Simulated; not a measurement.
Start of a relaxation of (SiC)5/(GaN)15 zinc blende (110) superlattice on SiC (GaN held in this type, which need not be the stable form):

```yaml
crystal:
  lattice:
    - [3.09705, 0.00000, 0.00000]
    - [0.00000, 4.37979, 0.00000]
    - [0.00000, 0.00000, 32.50317]
  atoms:
    - { symbol: Si, position: [0.00000, 0.00000, 0.00000] }
    - { symbol: C, position: [0.50000, 0.25000, 0.00000] }
    - { symbol: Si, position: [0.50000, 0.50000, 0.04764] }
    - { symbol: C, position: [0.00000, 0.75000, 0.04764] }
    - { symbol: Si, position: [0.00000, 0.00000, 0.09528] }
    - { symbol: C, position: [0.50000, 0.25000, 0.09528] }
    - { symbol: Si, position: [0.50000, 0.50000, 0.14293] }
    - { symbol: C, position: [0.00000, 0.75000, 0.14293] }
    - { symbol: Si, position: [0.00000, 0.00000, 0.19057] }
    - { symbol: C, position: [0.50000, 0.25000, 0.19057] }
    - { symbol: Ga, position: [0.50000, 0.50000, 0.23978] }
    - { symbol: N, position: [0.00000, 0.75000, 0.23978] }
    - { symbol: Ga, position: [0.00000, 0.00000, 0.29057] }
    - { symbol: N, position: [0.50000, 0.25000, 0.29057] }
    - { symbol: Ga, position: [0.50000, 0.50000, 0.34136] }
    - { symbol: N, position: [0.00000, 0.75000, 0.34136] }
    - { symbol: Ga, position: [0.00000, 0.00000, 0.39214] }
    - { symbol: N, position: [0.50000, 0.25000, 0.39214] }
    - { symbol: Ga, position: [0.50000, 0.50000, 0.44293] }
    - { symbol: N, position: [0.00000, 0.75000, 0.44293] }
    - { symbol: Ga, position: [0.00000, 0.00000, 0.49371] }
    - { symbol: N, position: [0.50000, 0.25000, 0.49371] }
    - { symbol: Ga, position: [0.50000, 0.50000, 0.54450] }
    - { symbol: N, position: [0.00000, 0.75000, 0.54450] }
    - { symbol: Ga, position: [0.00000, 0.00000, 0.59528] }
    - { symbol: N, position: [0.50000, 0.25000, 0.59528] }
    - { symbol: Ga, position: [0.50000, 0.50000, 0.64607] }
    - { symbol: N, position: [0.00000, 0.75000, 0.64607] }
    - { symbol: Ga, position: [0.00000, 0.00000, 0.69686] }
    - { symbol: N, position: [0.50000, 0.25000, 0.69686] }
    - { symbol: Ga, position: [0.50000, 0.50000, 0.74764] }
    - { symbol: N, position: [0.00000, 0.75000, 0.74764] }
    - { symbol: Ga, position: [0.00000, 0.00000, 0.79843] }
    - { symbol: N, position: [0.50000, 0.25000, 0.79843] }
    - { symbol: Ga, position: [0.50000, 0.50000, 0.84921] }
    - { symbol: N, position: [0.00000, 0.75000, 0.84921] }
    - { symbol: Ga, position: [0.00000, 0.00000, 0.90000] }
    - { symbol: N, position: [0.50000, 0.25000, 0.90000] }
    - { symbol: Ga, position: [0.50000, 0.50000, 0.95079] }
    - { symbol: N, position: [0.00000, 0.75000, 0.95079] }
```

These are PBE (plane waves to 420 eV, PAW) values and carry that method's errors. Spin–orbit coupling is left out. Its k-point mesh 8×6×1, Fermi–Dirac width 0.01 eV.

Held fixed: cell quantities a, b, angles; free forces relaxed under 0.02 eV/Å.

### Question
What does it relax into, and how much energy is released?

### Answer
The energy falls by 0.759 eV, and the end has space group Pmm2, which the start had and the run cannot lower.

```yaml
crystal:
  lattice:
    - [3.09705, 0.00000, 0.00000]
    - [0.00000, 4.37979, 0.00000]
    - [0.00000, 0.00000, 32.36901]
  atoms:
    - { symbol: Si, position: [0.00000, 0.97957, 0.99994] }
    - { symbol: C, position: [0.50000, 0.21660, 0.00088] }
    - { symbol: Si, position: [0.50000, 0.47009, 0.04762] }
    - { symbol: C, position: [0.00000, 0.71950, 0.04702] }
    - { symbol: Si, position: [0.00000, 0.97069, 0.09528] }
    - { symbol: C, position: [0.50000, 0.22065, 0.09528] }
    - { symbol: Si, position: [0.50000, 0.47009, 0.14295] }
    - { symbol: C, position: [0.00000, 0.71950, 0.14355] }
    - { symbol: Si, position: [0.00000, 0.97957, 0.19063] }
    - { symbol: C, position: [0.50000, 0.21660, 0.18969] }
    - { symbol: Ga, position: [0.50000, 0.49070, 0.23868] }
    - { symbol: N, position: [0.00000, 0.76626, 0.23824] }
    - { symbol: Ga, position: [0.00000, 0.00473, 0.28999] }
    - { symbol: N, position: [0.50000, 0.26601, 0.29077] }
    - { symbol: Ga, position: [0.50000, 0.50509, 0.34127] }
    - { symbol: N, position: [0.00000, 0.76580, 0.34087] }
    - { symbol: Ga, position: [0.00000, 0.00532, 0.39184] }
    - { symbol: N, position: [0.50000, 0.26578, 0.39206] }
    - { symbol: Ga, position: [0.50000, 0.50528, 0.44283] }
    - { symbol: N, position: [0.00000, 0.76587, 0.44272] }
    - { symbol: Ga, position: [0.00000, 0.00527, 0.49359] }
    - { symbol: N, position: [0.50000, 0.26581, 0.49364] }
    - { symbol: Ga, position: [0.50000, 0.50528, 0.54446] }
    - { symbol: N, position: [0.00000, 0.76584, 0.54444] }
    - { symbol: Ga, position: [0.00000, 0.00527, 0.59528] }
    - { symbol: N, position: [0.50000, 0.26581, 0.59528] }
    - { symbol: Ga, position: [0.50000, 0.50528, 0.64611] }
    - { symbol: N, position: [0.00000, 0.76584, 0.64613] }
    - { symbol: Ga, position: [0.00000, 0.00527, 0.69698] }
    - { symbol: N, position: [0.50000, 0.26581, 0.69693] }
    - { symbol: Ga, position: [0.50000, 0.50528, 0.74774] }
    - { symbol: N, position: [0.00000, 0.76587, 0.74785] }
    - { symbol: Ga, position: [0.00000, 0.00532, 0.79873] }
    - { symbol: N, position: [0.50000, 0.26578, 0.79851] }
    - { symbol: Ga, position: [0.50000, 0.50509, 0.84930] }
    - { symbol: N, position: [0.00000, 0.76580, 0.84970] }
    - { symbol: Ga, position: [0.00000, 0.00473, 0.90058] }
    - { symbol: N, position: [0.50000, 0.26601, 0.89980] }
    - { symbol: Ga, position: [0.50000, 0.49070, 0.95189] }
    - { symbol: N, position: [0.00000, 0.76626, 0.95233] }
```
